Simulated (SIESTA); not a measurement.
SIESTA run on LaMg6Bi (P1, 8 atoms in the cell): relaxation of the atoms.

Method: GGA PBEsol, numerical atomic orbitals DZP, PseudoDojo PBEsol standard norm-conserving potentials (rewritten from UPF to PSML) run with SIESTA.

The change in words: atoms moved at random; SCF.DM.Tolerance: 1.0E-04 → default; SCF.DM.Converge: default → false; SCF.H.Converge: default → false; SCF.FreeE.Converge: default → true; SCF.FreeE.Tolerance: default → 1.0E-03 eV; MD.TypeOfRun: default → Broyden; and 2 further keys. Reference geometry:
```
LaMg6Bi
1.0
    5.33476     0.00000     0.00000
    0.00000     3.18559     6.27604
    0.00000    -3.18559     6.27604
La Mg Bi
1 6 1
Cartesian
  2.66738   0.00000   2.22385
  2.66738   1.58719   5.28330
  2.66738  -1.58719   5.28330
  0.00000   1.59031   7.11616
  0.00000  -1.59031   7.11616
  0.00000   0.00000   4.33411
  0.00000   0.00000  10.47999
  2.66738   0.00000   8.37149
```

Reference input (self-consistent single point, DFT, GGA PBEsol, numerical atomic orbitals DZP, PseudoDojo PBEsol standard norm-conserving potentials (rewritten from UPF to PSML)): XC.functional = GGA; XC.authors = PBEsol; potentials = PseudoDojo PBEsol standard; PAO.BasisSize = DZP; PAO.EnergyShift = 0.01 Ry; MeshCutoff = 300 Ry; kgrid.MonkhorstPack = 4 3 3; OccupationFunction = MP; OccupationMPOrder = 1; ElectronicTemperature = 0.1 eV; MaxSCFIterations = 150; SCF.Mixer.Method = Pulay. This run's input differs from it in these lines:

```diff
@@ -19,10 +19,10 @@
 %block AtomicCoordinatesAndAtomicSpecies
-     5.040617670   -0.000000000    4.202474595  1
-     5.040617670    2.999346604    9.983990416  2
-     5.040617670   -2.999346604    9.983990416  2
-     0.000000000    3.005246089   13.447586625  2
-     0.000000000   -3.005246089   13.447586625  2
-     0.000000000    0.000000000    8.190283079  2
-     0.000000000    0.000000000   19.804312746  2
-     5.040617670    0.000000000   15.819825064  3
+     4.979202785    0.036179498    4.210800320  1
+     5.030677572    2.999424862    9.961088744  2
+     5.050487200   -3.017761427   10.041547026  2
+     0.091426723    3.069080931   13.458758751  2
+    -0.031513942   -3.037687240   13.444752084  2
+     0.046474495   -0.068415973    8.088536086  2
+    -0.026070075    0.004617250   19.827072098  2
+     5.021775841    0.014550058   15.847494459  3
 %endblock AtomicCoordinatesAndAtomicSpecies
@@ -47,4 +47,10 @@
 SCF.Mixer.History            8
-SCF.DM.Tolerance             1.0E-04
+SCF.DM.Converge              false
+SCF.H.Converge               false
+SCF.FreeE.Converge           true
+SCF.FreeE.Tolerance          1.0E-03 eV
 Diag.ParallelOverK           true
+MD.TypeOfRun                 Broyden
+MD.Steps                     40
+MD.MaxForceTol               0.03 eV/Ang
 WriteForces                  true
```

Output, abridged:

```
        iscf     Eharris(eV)        E_KS(eV)     FreeEng(eV)     dDmax    Ef(eV) dHmax(eV)
   scf:    1   -12838.372267   -12852.591126   -12852.594781  1.756995 -3.237805  5.751761
   scf:    2   -12854.413989   -12854.302369   -12854.300408  0.305340 -3.092811  2.646046
   scf:    3   -12854.532179   -12854.434706   -12854.431180  0.052796 -3.137035  1.852860
   scf:    4   -12854.577260   -12854.515002   -12854.511773  0.083152 -3.193194  0.209172
   scf:    5   -12854.517614   -12854.517413   -12854.514512  0.010415 -3.191257  0.037975
   scf:    6   -12854.518123   -12854.517839   -12854.514824  0.003087 -3.193439  0.030337
SCF Convergence by FreeE criterion
|FreeE_i-FreeE_(i-1)| (eV) <     0.00100000
max |DM_out - DM_in|         :     0.0030865572
max |H_out - H_in|      (eV) :     0.0303371745
SCF cycle converged after 6 iterations

Using DM_out to compute the final energy and forces

siesta: E_KS(eV) =           -12854.5178

siesta: E_KS - E_eggbox =    -12854.5178

siesta: Atomic forces (eV/Ang):
     1    0.268653   -0.117437    0.029794
     2    0.091547    0.001212    0.128081
     3   -0.032654    0.009902    0.006340
     4   -0.232676   -0.124682   -0.003038
     5    0.009425    0.099932    0.070266
     6   -0.167256    0.119888    0.023287
     7    0.051315   -0.089346   -0.307611
     8    0.020565    0.077336    0.028346
   Tot    0.008920   -0.023195   -0.024536
   Max    0.307611
   Res    0.121259    sqrt( Sum f_i^2 / 3N )
   [... lines left out ...]
outcell: Cell volume (Ang**3)        :    213.3144
        iscf     Eharris(eV)        E_KS(eV)     FreeEng(eV)     dDmax    Ef(eV) dHmax(eV)
siesta: FreeEng =    -12854.559142
   [... lines left out ...]
siesta:     0.005633    0.000004   -0.000002
siesta:     0.000004    0.005672    0.000202
siesta:    -0.000002    0.000202    0.006237

siesta: Cell volume =        213.314378 Ang**3

siesta: Pressure (static):
siesta:                Solid            Molecule  Units
siesta:          -0.00006368         -0.00006210  Ry/Bohr**3
siesta:          -0.00584726         -0.00570136  eV/Ang**3
siesta:          -9.36834642         -9.13459128  kBar
```

The run converged. 

Summary of the result:
- Free energy E − TS = -12854.5591 eV
- Fermi level (on the code's own zero) = -3.20 eV
- Pressure = -0.94 GPa
- Largest force (vector length) = 0.031 eV/Å
- Relaxation steps = 14

The starting cell comes from a database of computed structures (which also holds hypothetical and non-ambient phases and stackings), without a prior relaxation at this level. For this run, on top of that: atoms moved at random. Values carry the incompleteness of an atom-centred basis.

Cost on one core of a shared machine: roughly 3 min.
